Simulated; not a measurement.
# CuI: carrier doping

The reference is CuI in the wurtzite structure (space group P6_3mc, No. 186).

```
CELL_PARAMETERS angstrom
      4.18699     0.00000     0.00000
     -2.09349     3.62604     0.00000
      0.00000     0.00000     6.89779
ATOMIC_POSITIONS crystal
  Cu 0.66667 0.33333 0.87373
  Cu 0.33333 0.66667 0.37373
  I  0.66667 0.33333 0.50127
  I  0.33333 0.66667 0.00127
```

Carriers are added at fixed cell with a uniform background; the Fermi–Dirac width is that of 300 K.

The values are results of PBEsol, scalar-relativistic without spin-orbit coupling, not measurements.

Candidates:
(a) electrons 5.0×10^21 cm⁻³
(b) holes 7.0×10^21 cm⁻³
(c) holes 5.0×10^21 cm⁻³
(d) holes 3.0×10^21 cm⁻³

Notes on the quantities. Fermi level from band edge: Fermi level relative to the doped band's edge (positive inside the band; to 0.05 eV).

**Question.** Order them by Fermi level from band edge, highest first.

**Answer.** (a) electrons 5.0×10^21 cm⁻³ (+1.35 eV), (b) holes 7.0×10^21 cm⁻³ (+0.60 eV), (c) holes 5.0×10^21 cm⁻³ (+0.50 eV), (d) holes 3.0×10^21 cm⁻³ (+0.35 eV)

Carriers are added with a uniform compensating background; total energy and stress of such cells depend on the potential's zero and are not compared; many-body gap narrowing is missing at this level. No phonon test of stability was made. The final runs are not spin-polarised. This is not the structure that CuI has at room temperature and ambient pressure.
